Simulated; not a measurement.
**Response to strain in TiAl**

Consider TiAl (space group P4/mmm, No. 123; a = 2.7662 Å, c = 4.0021 Å; relaxed with 0.1 eV smearing).

Strains are applied to the cell and any free atomic positions relax.

The values are results of LDA, PAW, 420 eV (no spin-orbit coupling), not measurements.

Candidates:
(a) isotropic strain −0.50 %
(b) isotropic strain −1.50 %
(c) isotropic strain −3.00 %

Notes on the quantities. energy relative to the base: free energy F.

**Question.** Order them by energy relative to the base, highest first.

**Answer.** (c) isotropic strain −3.00 % (+54 meV/atom), (b) isotropic strain −1.50 % (+13 meV/atom), (a) isotropic strain −0.50 % (+1.4 meV/atom)

No phonon test of stability was made. All final runs are without spin polarisation.
